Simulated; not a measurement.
## C under a change: uniaxial strain ε_zz = +2.50 %

The reference is C in the diamond structure (space group Fd-3m, No. 227; a = 3.572 Å). Axes: x, y, z lie along the cube axes.

Perturbation: uniaxial strain ε_zz = +2.50 %, all other strain components held at zero; the atoms relax in the strained cell.

The values are results of DFT with PBE, PAW potentials and a 420 eV plane-wave cutoff, no SOC, not measurements. Settings: 16×16×16 k-points, 0.05 eV Fermi–Dirac smearing.

The volume per atom goes up by 0.142 Å³ to 5.84 Å³ and the space group changes from Fd-3m (No. 227) to I4_1/amd (No. 141). The shortest interatomic distance goes up by 0.013 Å to 1.560 Å and the energy grows by 11 meV/atom. The pressure (mean of the normal stresses, compression positive) goes from zero to -10.19 GPa and the band gap falls by 0.36 eV to 3.77 eV. The gap character amounts to indirect, Γ → Γ–X (75 % along) and the valence-band top at Γ (three highest levels, from the VBM) changes from 0.00, 0.00, 0.00 eV to 0.00, 0.00, -0.38 eV. The valley order (the lowest conduction-band minima on the path, energy above the VBM, named in the base's zone) changes from a point along ⟨100⟩, about 1.2 Å⁻¹ from Γ 4.13 eV to a point along [100], about 1.3 Å⁻¹ from Γ 3.77 eV; a point along [001], about 1.3 Å⁻¹ from Γ 4.34 eV and the stress (xx, yy, zz, yz, xz, xy; compression positive) comes out as (-2.58, -2.58, -25.41, 0.00, 0.00, 0.00) GPa.

Whether these cells are dynamically stable was not tested. k-point labels follow each cell's own Brillouin zone.
